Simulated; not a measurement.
Output of an unnamed-code run (abridged):

```
WARN output.stress: scf.convergence.dr2_threshold = 1e-7 eV (the SCF's general default) is looser than the 1e-9 eV advised for a printed stress (1e-10 eV for …
WARN output.stress: scf.exx.energy_threshold = 1e-6 eV is looser than the 1e-7 eV advised for a stress under a hybrid functional (1e-8 eV for each atom of the …
WARN dft: RAYON_NUM_THREADS=1 ignored (pool sized by the plan → 1); use --threads N
Pseudopotentials: kind: paw
Pseudopotential: Zn, paw, valence charge 12
Pseudopotential: Sn, paw, valence charge 14
Pseudopotential: O, paw, valence charge 6
davidson cushion auto → on  (no smearing: the cushion is to keep the highest requested band from converging to the state above it …
Crystal: 10 atoms, lattice volume = 126.351 Å³
Basis set: ecut = 420.4159175005146 eV, 2465 PW (Γ), exchange–correlation on 80×80×80 points (8 copies of the dense FFT grid, shifted against one another)
Bands: 54, of which v1, the nominal top of the filled ones, is band 44 counted from 1 (43 counted from 0)
Symmetry: 6 space group operations
Space group: R3c (ITA 161), of the structure as read, at distance tolerance 5.0e-5 Å
k-points: 6 of 27 (time reversal used)
PAW frozen core: Zn, regenerated for the run's functional, and the local potential with it
PAW frozen core: Sn, regenerated for the run's functional, and the local potential with it
PAW frozen core: O, regenerated for the run's functional, and the local potential with it
Initial density: superposition of atomic densities (chi_scale 0.1, normalization cell, long waves kept (reshape's long-wave potential 0.01 eV rms))
Initial wavefunctions: pseudopotential atomic-orbital guess
Eigensolver: davidson
Functional: x = pbe(κ = 0.804, μ = 0.2195149727645171), c = pbe(β = 0.06672455060314922), warm-up for x = pbe(κ = 0.804, μ = 0.2195149727645171) + 0.25 (exact − pbe) at short range (hse, ω = 0.20786987370883472 Å⁻¹), c = pbe(β = [...]
   [... inner SCF lines left out ...]
SCF 1 stopped early in 7 iterations: F = -22091.092519 eV  dr2 = 4.37e-6
Functional: x = pbe(κ = 0.804, μ = 0.2195149727645171) + 0.25 (exact − pbe) at short range (hse, ω = 0.20786987370883472 Å⁻¹), c = pbe(β = 0.06672455060314922); HSE06 as pw.x's `hse` composes it (authors' and Libxc's form: `xc: wpbeh`)
Exchange kernel: α = 0.2500, screened, ω = 0.2079 Å⁻¹, Wigner–Seitz truncation, v(0) = 1033.3133 eV·Å³, q-mesh 3×3×3, nearest image of the exchange supercell L = 16.44 Å, pair-density grid 24×24×24, without the augmentation charges, whose exchange [...]
SCF 2 stopped early in 7 iterations: F = -22097.772962 eV  dr2 = 3.68e-6
hybrid outer 1: dexx = +6.286e-2 eV, tail = 2.30e-4 eV
Exchange kernel: α = 0.2500, screened, ω = 0.2079 Å⁻¹, Wigner–Seitz truncation, v(0) = 1033.3133 eV·Å³, q-mesh 3×3×3, nearest image of the exchange supercell L = 16.44 Å, pair-density grid 24×24×24, without the augmentation charges, whose exchange [...]
SCF 3 converged in 5 iterations: F = -22097.770456 eV  dr2 = 3.66e-10
hybrid outer 2: dexx = +3.585e-6 eV, tail = 7.01e-8 eV, Δε = 3.84e-3 eV (about 8.66e-5 eV left of the loop's levels), ΔF = 5.55e-3 eV/Å (tail 9.18e-4)
hybrid SCF converged: 2 outer / 12 inner (+7 warm-up), last move |dexx| = 3.59e-6 eV, tail = 7.01e-8 eV
Stability not checked (fock_operator)
Free energy (F): -22097.770455 eV
Frozen-core exchange: fock
Harris-Foulkes:  -22097.770455 eV  (|F-HF|=1.09e-10)
Internal energy: -22097.770455 eV  (E = F + TS)
E sigma→0 (E₀):  -22097.770455 eV
Fermi energy:    6.234395 eV
--- Per-component energies (eV) ---
  E_band       = -286.037727
  E_kinetic    = 1629.011309
  E_local      = -7575.922971  (includes V_loc(G=0)·N_el)
  E_nonlocal   = 2254.529565
  E_hartree    = 3087.901141
  E_xc         = -664.397722
  E_vxc        = -637.824557  (∫ρ·V_xc dr)
  E_exx        = -272.287929  (= α·E_x^exact, valence–valence)
  E_paw        = -13430.621357  (= ΣΔE_a)
  E_vpaw       = -1587.060160  (= ΣTr[D̂ρ^β])
  E_aug_tail   = 0.004350  (compensation charges beyond the density's cutoff)
  E_ewald      = -7127.625971
  E_core_change = 1.639132  (= ΣΔE_core)
  E_smearing   = -0.000000  (= −TS)
  E_closure    = -0.000004  (closes the sum)
  Σ components = -22097.770455   (vs F -22097.770455, Δ=0.00e0)
--- Forces (eV/Å), atoms counted from 1 ---
  atom   1  Zn    -0.00000000     0.00000000    -0.03018393
  atom   2  Zn     0.00000000     0.00000000    -0.03018393
  atom   3  Sn     0.00000000     0.00000001    -0.18664208
  atom   4  Sn    -0.00000000     0.00000001    -0.18664208
  atom   5  O     -0.26020427    -0.14636874     0.07226575
  atom   6  O      0.25686118    -0.15215914     0.07226575
  atom   7  O      0.00334309     0.29852787     0.07226576
  atom   8  O     -0.00334309     0.29852787     0.07226576
  atom   9  O      0.26020427    -0.14636874     0.07226575
  atom  10  O     -0.25686118    -0.15215914     0.07226575
  max |Σ_I F_I| component: 5.75e-5 eV/Å
--- Stress (GPa, compression-positive) ---
      -19.667974       0.000000       0.000000
        0.000000     -19.667974      -0.000000
       -0.000000      -0.000000     -16.609833
  P = ⅓ Tr σ = -18.6486 GPa (-186.486 kbar)
  The stress holds the Pulay correction. Without it, at fixed plane waves, as pw.x and ABINIT print it: P = -18.9840 GPa
--- Band table (eV; the first three rows and the last of 6) ---
  k-point 0: bands = ["-15.7061", "-15.7061", "-15.2529", "-15.2529", "-15.1498", "-15.1212", "-15.1212", "-15.0963", "-15.0757", "-15.0757", "-12.9720", "-11.5346", "-11.5142", "-11.5142", "-10.4792", "-10.4792", "-1.5941", "0.4601", "0.4601", [...]
  k-point 1: bands = ["-15.6098", "-15.6095", "-15.3884", "-15.3840", "-15.1283", "-15.1107", "-15.1094", "-15.1037", "-15.0881", "-15.0863", "-12.6234", "-11.8883", "-11.2972", "-11.2569", "-10.7927", "-10.7303", "-1.0877", "-0.0957", "0.4410", [...]
  k-point 2: bands = ["-15.7026", "-15.5155", "-15.5045", "-15.2541", "-15.1399", "-15.1109", "-15.1088", "-15.1050", "-15.0926", "-15.0787", "-12.4932", "-11.6385", "-11.5979", "-11.2345", "-11.2205", "-10.4713", "-0.9016", "0.1475", "0.3531", [...]
  k-point 5: bands = ["-15.6101", "-15.6028", "-15.3994", "-15.3861", "-15.1274", "-15.1242", "-15.1025", "-15.0986", "-15.0922", "-15.0907", "-12.1528", "-11.9193", "-11.7125", "-11.3767", "-10.8062", "-10.7187", "-0.2591", "-0.2236", "0.4453", [...]
```

The structure:

```
CELL_PARAMETERS angstrom
      2.74046     1.58220     4.85670
     -2.74046     1.58220     4.85670
      0.00000    -3.16441     4.85670
ATOMIC_POSITIONS crystal
  Zn 0.28407 0.28407 0.28407
  Zn 0.78407 0.78407 0.78407
  Sn 0.00184 0.00184 0.00184
  Sn 0.50184 0.50184 0.50184
  O  0.89277 0.21281 0.60710
  O  0.60710 0.89277 0.21281
  O  0.21281 0.60710 0.89277
  O  0.10710 0.71281 0.39277
  O  0.71281 0.39277 0.10710
  O  0.39277 0.10710 0.71281
```

Question: What input produced this log?

Answer: Other spellings and defaults could give the same log, and not every line can be read from it. The input that was run (DFT, HSE06, plane waves, PAW files made with PBE):

Unnamed-code input:
```yaml
crystal:
  lattice:
    - [2.740458, 1.582204, 4.856701]
    - [-2.740458, 1.582204, 4.856701]
    - [0.000000, -3.164409, 4.856701]
  atoms:
    - { symbol: Zn, position: [0.284070, 0.284070, 0.284070] }
    - { symbol: Zn, position: [0.784070, 0.784070, 0.784070] }
    - { symbol: Sn, position: [0.001840, 0.001840, 0.001840] }
    - { symbol: Sn, position: [0.501840, 0.501840, 0.501840] }
    - { symbol: O, position: [0.892770, 0.212810, 0.607100] }
    - { symbol: O, position: [0.607100, 0.892770, 0.212810] }
    - { symbol: O, position: [0.212810, 0.607100, 0.892770] }
    - { symbol: O, position: [0.107100, 0.712810, 0.392770] }
    - { symbol: O, position: [0.712810, 0.392770, 0.107100] }
    - { symbol: O, position: [0.392770, 0.107100, 0.712810] }
basis:
  ecutwfc: 30.9 Ry
kpoints:
  mp_grid: { grid: [3, 3, 3] }
hamiltonian:
  xc: hse06
  pseudopotentials: { paw: { folder: ./paw }, kind: paw }
scf:
  occupations: { method: fixed }
output:
  forces: true
  eigenvalues: true
  stress: true
```

The starting cell comes from a database of computed structures (which also holds hypothetical and non-ambient phases and stackings), without a prior relaxation at this level. Its lattice was rescaled by a random factor within 2.5 % of one. With a pressure of about -19 GPa the cell is away from its equilibrium volume at this level. The unnamed code's pressure includes its estimate of the finite-basis (Pulay) stress.

The unnamed code is a first-principles code.
